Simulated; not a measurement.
Base system: KNbO3 (space group P4mm, No. 99; a = 3.992 Å, c = 4.229 Å).

Now apply this change: cell and atoms relaxed at a pressure of 22.5 GPa.

All numbers come from PBE/PAW, no spin-orbit coupling, earlier PAW set.

Base, band edges from the VBM (valence, conduction): A 0.00, 4.94; M -0.02, 4.30; R -0.43, 4.10; X -1.49, 2.74; Z -0.84, 1.68; Γ -0.88, 1.60 eV.

Give the band edges at the high-symmetry points of the new zone, measured from its valence-band maximum.


| point | valence edge (eV) | conduction edge (eV) |
|---|---|---|
| Γ | -0.68 | 1.75 |
| X | -0.87 | 2.11 |
| M | -0.05 | 4.76 |
| Z | -0.80 | 1.89 |
| R | -0.08 | 4.74 |
| A | 0.00 | 6.02 |

The gap is 1.75 eV, indirect, A → Γ.

Load acts through the strain it causes; cell and atoms are relaxed under it. Whether these cells are dynamically stable was not tested. No other phases were tried under pressure. This is not the structure that KNbO3 has at room temperature and ambient pressure.
